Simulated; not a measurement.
Given:

```xyz
3
Lattice="0.0601 3.0031 3.0031 3.0031 0.0601 3.0031 3.0632 3.0632 0.0000" Properties=species:S:1:pos:R:3 pbc="T T T"
Li     1.5316     1.5316     1.4866
Li     4.5948     4.5948     4.5197
Se     0.0000     0.0000     0.0000
```

No spin polarisation.

All numbers come from DFT with PBE, PAW potentials and a 420 eV plane-wave cutoff, without spin-orbit coupling. Settings: 10×10×10 k-points, 0.05 eV Fermi–Dirac smearing.

**Question.** What band gap does the calculation give?

**Answer.** 2.89 eV.

**Question.** What is the computed space group?

**Answer.** Immm (No. 71).

**Question.** What stress (xx, yy, zz, yz, xz, xy; compression positive) does the calculation give?

**Answer.** (0.04, 0.04, 0.04, 0.00, 0.00, -1.11) GPa.

**Question.** What smallest direct gap does the calculation give?

**Answer.** 3.27 eV.

The cells carry an imposed strain or load. Stability against distortions was not tested. The cell was made from Li2Se in the anti-fluorite structure (space group Fm-3m, No. 225) by this change: tensor shear ε_xy = +2.00 %.
